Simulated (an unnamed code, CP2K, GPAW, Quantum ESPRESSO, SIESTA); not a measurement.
Code comparison for Ga₂HgTe₄ (I-4, 7 atoms in the cell)

Self-consistent single point, at a second geometry (lattice scaled by 0.98). First geometry:

```
CELL_PARAMETERS angstrom
     -3.10161     3.10161     5.95895
      3.10161    -3.10161     5.95895
      3.10161     3.10161    -5.95895
ATOMIC_POSITIONS crystal
  Ga 0.50000 0.50000 0.00000
  Ga 0.25000 0.75000 0.50000
  Hg 0.00000 0.00000 0.00000
  Te 0.60794 0.13692 0.02048
  Te 0.86308 0.88356 0.47102
  Te 0.11644 0.58746 0.97952
  Te 0.41254 0.39206 0.52898
```

Shared settings, as the unnamed code writes them: kpoints.mp_grid.grid = 3 3 3; scf.occupations.method = fermi_dirac; scf.occupations.width = 0.01 eV. Potentials and cutoffs stand in the table.

```
code                                                                                                                                      model  ΔF from the first geometry (meV/atom)  pressure (GPa)  largest force (eV/Å)  gap on the mesh (eV)       cutoff
----------------  -----------------------------------------------------------------------------------------------------------------------------  -------------------------------------  --------------  --------------------  --------------------  -----------
GPAW                                                                                      PBEsol, GPAW PAW datasets PBEsol (made by gpaw-setup)                                    4.8            1.91                 0.410                 0.883       600 eV
unnamed                                                                                                 PBEsol, default PAW files made with PBE                                    4.4            1.83                 0.394                 0.841      default
Quantum ESPRESSO                                                                           PBEsol, GBRV 1.5 ultrasoft (PBESOL) pseudopotentials                                    6.7            2.02                 0.446                 0.819        50 Ry
CP2K                                                                 PBEsol, GPW, DZVP-MOLOPT-SR-GTH basis, GTH-PBE potentials (GTH_POTENTIALS)                                   19.8            3.34                 0.590                 0.916  grid 600 Ry
SIESTA            GGA PBEsol, numerical atomic orbitals DZP, PseudoDojo PBEsol standard norm-conserving potentials (rewritten from UPF to PSML)                                   13.5            2.76                 0.698                 0.920  grid 350 Ry
```

Gaps are read on the mesh.

On the unnamed code's run: spin-orbit coupling is off.

The spread over the programs that give each value: ΔF from the first geometry within 15.4 meV/atom; pressure within 1.51 GPa; largest force within 0.304 eV/Å; gap on the mesh within 0.101 eV.

CP2K and SIESTA use small atom-centred bases, whose incompleteness enters pressures, forces and empty levels differently from a plane-wave cutoff. The unnamed code's pressure is given at a fixed set of plane waves, as the other plane-wave codes print theirs; with its correction for the finite basis it is 1.86 GPa. In the pressure, CP2K (by 1.43) lies more than 1 GPa from the median of the plane-wave programs. In the force vectors, CP2K (by 0.195) and SIESTA (by 0.294) lie more than 0.08 eV/Å from the median of the plane-wave programs.

The starting cell comes from a database of computed structures (which also holds hypothetical and non-ambient phases and stackings), without a prior relaxation at this level. For this run, on top of that: lattice scaled by 0.98.

Keys are those of the unnamed code.
